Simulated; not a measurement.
Take Ru in the hcp (Mg type) structure (space group P6_3/mmc, No. 194; a = 2.691 Å, c = 4.249 Å; relaxed with 0.1 eV smearing) as the base. Axes: x lies along a and z along c of the hexagonal cell.

Structures relaxed with DFT with PBEsol, PAW potentials and a 420 eV plane-wave cutoff, spin-orbit coupling left out, earlier PAW set.

Base:

Simulated powder pattern, Co Kα, λ = 1.79026 Å (kinematic, ideal powder, no thermal factors, no anomalous dispersion; the 10 strongest lines at most, above 2 %, up to 2θ = 90°):

```csv
2θ (°),I/Imax (%),hkl
45.17,25,(100)
49.84,25,(002)
51.95,100,(101)
69.51,14,(102)
83.39,17,(110)
```

After one change:

Simulated powder pattern, Co Kα, λ = 1.79026 Å (kinematic, ideal powder, no thermal factors, no anomalous dispersion; the 10 strongest lines at most, above 2 %, up to 2θ = 90°):

```json
[
 {"2θ (°)": "45.17", "I/Imax (%)": "25"},
 {"2θ (°)": "50.49", "I/Imax (%)": "24"},
 {"2θ (°)": "52.11", "I/Imax (%)": "100"},
 {"2θ (°)": "70.05", "I/Imax (%)": "14"},
 {"2θ (°)": "83.39", "I/Imax (%)": "17"}
]
```

Problem. Which change produced these results?
A. uniaxial strain ε_xx = −0.67 %
B. biaxial strain −3.23 %, plane normal [001]
C. uniaxial strain ε_yy = −1.04 %
D. uniaxial strain ε_zz = −1.21 %

Solution. D, uniaxial strain ε_zz = −1.21 %. Its volume per atom is 13.17 Å³ against 13.33 Å³, and its space group is P6_3/mmc (No. 194).

Stability against distortions was not tested. All final runs are without spin polarisation.
